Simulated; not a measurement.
# LiF: tensor shear ε_xy = +0.57 %

The reference is LiF in the rock salt structure (space group Fm-3m, No. 225; a = 4.068 Å). Axes: x, y, z lie along the cube axes.

Perturbation: tensor shear ε_xy = +0.57 % (engineering shear γ = 0.0114), atoms relaxed at fixed cell.

Computed with PBE/PAW, scalar-relativistic without spin-orbit coupling. Γ-centred 14×14×14 mesh, Fermi–Dirac width 0.05 eV.

```json
[
 {"quantity": "volume per atom", "base": "8.42 Å³", "changed": "8.41 Å³", "shift": "0.000 Å³"},
 {"quantity": "energy relative to the base (free energy F)", "base": "0 meV/atom", "changed": "+0.2 meV/atom", "shift": "+0.2 meV/atom"},
 {"quantity": "pressure (mean of the normal stresses, compression positive)", "base": "0.0 kbar", "changed": "0.0 kbar", "shift": "0.0 kbar"},
 {"quantity": "band gap", "base": "8.83 eV", "changed": "8.80 eV", "shift": "-0.03 eV"},
 {"quantity": "gap character", "base": "direct at Γ", "changed": "direct at Γ", "shift": "–"},
 {"quantity": "electron mass", "base": "0.86 mₑ (at Γ)", "changed": "0.86 mₑ (at Γ)", "shift": "–"},
 {"quantity": "stress (xx, yy, zz, yz, xz, xy; compression positive)", "base": "–", "changed": "(0.01, 0.01, 0.00, 0.00, 0.00, -0.69) GPa", "shift": "–"}
]
```

The cells carry an imposed strain or load. Masses are band curvatures over ±0.01 Å⁻¹ around the edge. No phonon test of stability was made. k-point labels follow each cell's own Brillouin zone.
